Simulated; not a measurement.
## GaS, pressure series

Base system: GaS in the beta-GaS type structure (space group P6_3/mmc, No. 194; a = 3.5793 Å, c = 15.5652 Å; layered, stacked along the Cartesian z axis).

Cell and atoms are relaxed at each pressure.

The values are results of r2SCAN+rVV10 (PAW; 500 eV plane waves; scalar-relativistic without spin-orbit coupling), not measurements.

```json
[
 {"change": "base", "smallest direct gap": "2.24 eV", "shortest interatomic distance": "2.328 Å"},
 {"change": "pressure −1 GPa", "smallest direct gap": "2.33 eV", "shortest interatomic distance": "…"},
 {"change": "pressure 0.9 GPa", "smallest direct gap": "2.24 eV", "shortest interatomic distance": "2.321 Å"},
 {"change": "pressure 2.1 GPa", "smallest direct gap": "2.28 eV", "shortest interatomic distance": "2.313 Å"},
 {"change": "pressure 4.5 GPa", "smallest direct gap": "2.39 eV", "shortest interatomic distance": "2.298 Å"},
 {"change": "pressure 9 GPa", "smallest direct gap": "2.65 eV", "shortest interatomic distance": "2.274 Å"},
 {"change": "pressure 15 GPa", "smallest direct gap": "2.99 eV", "shortest interatomic distance": "2.247 Å"},
 {"change": "pressure 22.5 GPa", "smallest direct gap": "2.89 eV", "shortest interatomic distance": "…"}
]
```

### Question
Fill in the withheld entries from the trend.

### Answer

- pressure −1 GPa, shortest interatomic distance: 2.336 Å
- pressure 22.5 GPa, shortest interatomic distance: 2.220 Å

Load acts through the strain it causes; cell and atoms are relaxed under it. Stability against distortions was not tested. No other phases were tried under pressure.
